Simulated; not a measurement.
The parent structure is BP in the zinc blende structure (space group F-43m, No. 216).

```xyz
2
Lattice="0.0000 2.2742 2.2742 2.2742 0.0000 2.2742 2.2742 2.2742 0.0000" Properties=species:S:1:pos:R:3 pbc="T T T"
P      3.4114     3.4114     3.4114
B      0.0000     0.0000     0.0000
```

All numbers come from PBE, spin-orbit coupling left out.

One change was made to it. Results:

The electron mass (principal values) stays 0.23, 0.23, 1.3 mₑ; the band gap hardly moves (1.25 eV against 1.26 eV); the width of the top valence band drops by 0.04 eV (5.43 eV → 5.39 eV); the volume per atom grows by 0.07 Å³, from 11.76 Å³ to 11.84 Å³; the gap character is still indirect, Γ → Γ–X (83 % along).

Problem. Name the change that was made.
A. P = 60 GPa
B. P = −1 GPa
C. P = 1.8 GPa

Solution. B, P = −1 GPa. For comparison, the volume per atom in the other runs: P = 1.8 GPa gives 11.63 Å³; P = 60 GPa gives 9.27 Å³.

Masses are band curvatures over ±0.01 Å⁻¹ around the edge. Relaxations keep the symmetry of their start, so a distortion to a lower symmetry or another phase is not found. The cell may lie outside the range where this phase exists.
